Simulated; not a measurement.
(Si)1/(GaP)1 zinc blende (110) superlattice on Si

A (110) superlattice of 1 layers of Si and 1 of GaP (both in the zinc blende type), in-plane lattice that of Si; the cell holds Si2Ga1P1.

All values below come from PBE (plane waves to 420 eV, PAW). Spin–orbit coupling is left out; PBE gaps are too small against experiment. Its k-point mesh 6×5×6, Fermi–Dirac width 0.01 eV.

The period is 3.90 Å. The in-plane lattice vector is 3.869 Å, the strain of bulk GaP held on this lattice, in plane and along the normal is -0.63 and -0.70 %, then +0.36 % and the PBE gap of the superlattice over the mesh and listed points off it is closed, bands overlapping by 0.2 eV.

```
CELL_PARAMETERS angstrom
      3.86904     0.00000     0.00000
      0.00000     5.46735     0.00000
      0.00000     0.00000     3.89761
ATOMIC_POSITIONS crystal
  Si 0.00000 0.00173 0.00000
  Si 0.50000 0.24502 0.00000
  Ga 0.50000 0.49614 0.50000
  P  0.00000 0.75710 0.50000
```
